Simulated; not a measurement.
Base system: ZnS in the zinc blende structure (space group F-43m, No. 216; a = 5.4434 Å).

The values are results of an electronic-structure code, PBE, PAW, cutoff 420 eV, scalar-relativistic without spin-orbit coupling, not measurements.

Strains are applied to the cell and any free atomic positions relax.

One change was made to it. Results:

```csv
quantity,base,after
energy relative to the base (free energy F),0 meV/atom,+8.4 meV/atom
electron mass,0.17 mₑ (at Γ),0.16 mₑ (at Γ)
"valley order (the lowest conduction-band minima on the path, energy above the VBM, named in the base's zone)",Γ 2.02 eV; L along ⟨111⟩ 3.26 eV; X along ⟨100⟩ 3.45 eV,Γ 1.83 eV; L along ⟨111⟩ 3.17 eV; X along ⟨100⟩ 3.55 eV
```

Q: Name the change that was made.
A. isotropic strain −3.00 %
B. isotropic strain +1.00 %
C. isotropic strain −2.00 %
D. isotropic strain −1.00 %
E. isotropic strain +1.50 %

A: E, isotropic strain +1.50 %. For comparison, the valley order in the other runs: isotropic strain −2.00 % gives Γ 2.28 eV; X along ⟨100⟩ 3.31 eV; L along ⟨111⟩ 3.38 eV; isotropic strain +1.00 % gives Γ 1.89 eV; L along ⟨111⟩ 3.20 eV; X along ⟨100⟩ 3.52 eV; isotropic strain −1.00 % gives Γ 2.15 eV; L along ⟨111⟩ 3.32 eV; X along ⟨100⟩ 3.38 eV; isotropic strain −3.00 % gives Γ 2.42 eV; X along ⟨100⟩ 3.23 eV; L along ⟨111⟩ 3.43 eV.

Effective masses come from finite differences of ±0.01 Å⁻¹. No phonon test of stability was made.
